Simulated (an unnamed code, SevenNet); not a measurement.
# Bulk modulus B0 of cubic perovskite CsPbF3 at several levels of theory

No measured value is used here.

```json
[
 {"level (code)": "SevenNet-0 (SevenNet)", "value (GPa)": "38.9", "cell (Å³/atom)": "23.52"},
 {"level (code)": "LDA (unnamed code)", "value (GPa)": "(withheld)", "cell (Å³/atom)": "21.15"},
 {"level (code)": "PBE (unnamed code)", "value (GPa)": "38.9", "cell (Å³/atom)": "23.62"},
 {"level (code)": "HSE06 (unnamed code)", "value (GPa)": "41.8", "cell (Å³/atom)": "23.06"},
 {"level (code)": "PBE0 (unnamed code)", "value (GPa)": "41.9", "cell (Å³/atom)": "23.03"}
]
```

**Question.** Complete the blanks.

**Answer.** 
- LDA (unnamed code), value (GPa): 53.1

Density-functional levels without +SOC have no spin–orbit coupling. SevenNet-0, LDA, PBE, HSE06, PBE0: the relaxation could not lower the start's symmetry, so the cell can be a saddle point above a distorted one. Each level is taken at its own relaxed cell. Cutoffs and k meshes differ between the levels. The unnamed code's density-functional and Hartree–Fock values are scalar-relativistic unless marked +SOC, with PAW data made under PBE.

Machine-learned potentials (SevenNet-0) are trained on DFT data, which may include these solids.
